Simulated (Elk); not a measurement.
**Convergence study of the k-point mesh for Nb (Im-3m, 1 atom in the cell)**

```
Nb
1.0
   -1.65825     1.65825     1.65825
    1.65825    -1.65825     1.65825
    1.65825     1.65825    -1.65825
Nb
1
Direct
  0.00000   0.00000   0.00000
```

Computed with PBE, all-electron FP-LAPW, Elk's shipped species files, APW+lo basis with extra local orbitals run with Elk.

Base settings: xctype = 20; rgkmax = 8; swidth = 0.00367493 Ha; ngridk = 8 8 8; gmaxvr = 16 1/bohr; nxlo = 2; lorbcnd = true; lmaxi = 2; maxscl = 100.

The second cell is the first with its lattice scaled by 0.98.

Only quantities that move along the ladder and can be compared are tabulated.

The starting cell has typed, rounded lattice constants, without a prior relaxation at this level. Its lattice was rescaled by up to half a per cent. Spin polarisation is off. Values depend on the basis (sphere radii, cutoffs, local orbitals), which need not be converged.

| ngridk | free energy less the last step's (meV/atom) | energy of the compressed cell less the first (meV/atom) |
|---|---|---|
| 2 2 2 | -1044.22 | -122.14 |
| 3 3 3 | -125.38 | 25.10 |
| 4 4 4 | -30.05 | 66.02 |
| 5 5 5 | 43.08 | 28.81 |
| 6 6 6 | 20.16 | 16.38 |
| 7 7 7 | 9.00 | 37.01 |
| 8 8 8 | -24.03 | 38.36 |
| 9 9 9 | -5.96 | 33.20 |
| 11 11 11 | 4.77 | 38.00 |
| 16 16 16 | -0.21 | 33.83 |
| 20 20 20 | 0.42 | 34.34 |
| 22 22 22 | -0.30 | 34.82 |
| 27 27 27 | -0.02 | 34.48 |
| 33 33 33 | 0.00 | 34.67 |

Coarsest ngridk that holds the energy of the compressed cell less the first within 0.5 meV/atom of the last step, with all finer ones: 20 20 20; the step before is off by 0.84 meV/atom.

Coarsest ngridk that holds the free energy within 0.5 meV/atom of the last step, with all finer ones: 16 16 16; the step before is off by 4.8 meV/atom.
